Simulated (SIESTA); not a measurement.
## Several settings converged on NiO (R3m, 4 atoms in the cell)

```yaml
crystal:
  lattice:
    - [4.15910, 2.07955, 2.07955]
    - [2.07955, 4.15910, 2.07955]
    - [2.07955, 2.07955, 4.15910]
  atoms:
    - { symbol: Ni, position: [0.00347, 0.00347, 0.00347], spin: 2.0 }
    - { symbol: Ni, position: [0.50000, 0.50000, 0.50000], spin: -2.0 }
    - { symbol: O, position: [0.25000, 0.25000, 0.25000] }
    - { symbol: O, position: [0.75000, 0.75000, 0.75000] }
```
(The spins are starting values, not results.)

Base method: GGA PBEsol, numerical atomic orbitals TZP, PseudoDojo PBEsol standard norm-conserving potentials (rewritten from UPF to PSML) (SIESTA 5.4.2).

Base settings: XC.functional = GGA; XC.authors = PBEsol; potentials = PseudoDojo PBEsol standard; PAO.BasisSize = TZP; PAO.EnergyShift = 0.01 Ry; MeshCutoff = 300 Ry; kgrid.MonkhorstPack = 4 4 4; OccupationFunction = FD; ElectronicTemperature = 0.01 eV; Spin = polarized.

Core times come from one kind of shared machine, to one figure; runs under 30 s give none.

**The setting basis size**

Moved along: PAO.BasisSize.

The second cell is the first with its lattice scaled by 0.98.

The mesh stays at the base's, so the ladder's end is converged at best in this setting alone.

The sets are ordered by size and need not be nested.

Only quantities that move along the ladder and can be compared are tabulated; the gap is left out on so coarse a mesh.

```tsv
basis (functions)	energy of the compressed cell less the first (meV/atom)	pressure (GPa)	largest difference of a force vector from the last step's (eV/Å)
SZ (28)	-45.08	-19.94	0.242
SZP (44)	-10.74	-10.45	0.051
DZ (48)	-81.32	-31.45	0.076
DZP (64)	-17.24	-11.93	0.036
TZP (84)	-18.47	-11.82	0.000
```

Coarsest basis (functions) that holds the energy of the compressed cell less the first within 2 meV/atom: not settled: the last two steps still differ by 1.2 meV/atom, over half the tolerance, so the ladder does not show it.

Coarsest basis (functions) that holds the pressure within 1 GPa of the last step, with all finer ones: DZP (64); the step before is off by 20 GPa.

Coarsest basis (functions) that holds the forces within 0.02 eV/Å: not settled: the last two steps still differ by 0.036 eV/Å, over half the tolerance, so the ladder does not show it.

**The relaxed cell against the cutoff**

On NiO (Fm-3m, 4 atoms in the cell): atoms on their sites.

In this ladder: MD.TypeOfRun = CG; MD.Steps = 40; MD.MaxForceTol = 0.02 eV/Ang; MD.VariableCell = true; MD.MaxStressTol = 0.05 GPa.

The k-point mesh stays at the base's, so the ladder's end is converged at best in this setting alone.

Only quantities that move along the ladder and can be compared are tabulated; the gap is left out on so coarse a mesh.

| MeshCutoff | relaxed volume (Å³/atom) | relaxation steps | core time / last (rough) |
|---|---|---|---|
| 150 Ry (159 Ry used) | 8.567 | 6 | 0.2 |
| 180 Ry (200 Ry used) | 8.525 | 8 | 0.3 |
| 255 Ry (291 Ry used) | 8.518 | 10 | 0.4 |
| 300 Ry (319 Ry used) | 8.528 | 14 | 0.9 |
| 360 Ry (370 Ry used) | 8.533 | 6 | 0.4 |
| 450 Ry (459 Ry used) | 8.530 | 8 | 0.7 |
| 600 Ry (660 Ry used) | 8.534 | 8 | 1 |

At the lowest cutoff the cell relaxes to a volume 0.4 % larger than at the highest.

On the base run: the starting cell has typed, rounded lattice constants, without a prior relaxation at this level. Its lattice was rescaled by up to half a per cent. One atom was moved a little off its site on purpose. The magnetic order is the one reached from the typed start; others were not searched systematically. Values carry the incompleteness of an atom-centred basis.

Left out of this page: 1 run of the series failed or unconverged; 1 run of the series outside the window shown, repeating another row's setting, or not comparable.
